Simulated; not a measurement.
Start from Li in the bcc (W type) structure (space group Im-3m, No. 229; a = 3.4352 Å; relaxed with 0.1 eV smearing). Axes: x, y, z lie along the cube axes.

Method: plane-wave PAW DFT at the PBE level (unnamed code 420 eV), without spin-orbit coupling.

The change: tensile biaxial strain of 0.50 % in the plane normal to [001], as in epitaxy on a mismatched substrate; the out-of-plane cell vector and the atoms relax.

Problem. Estimate the effect on the out-of-plane strain and in-plane stress.

Solution. The out-of-plane strain is -0.87 %; the mean in-plane stress (compression positive) comes out as 0.0 GPa.

Whether these cells are dynamically stable was not tested.
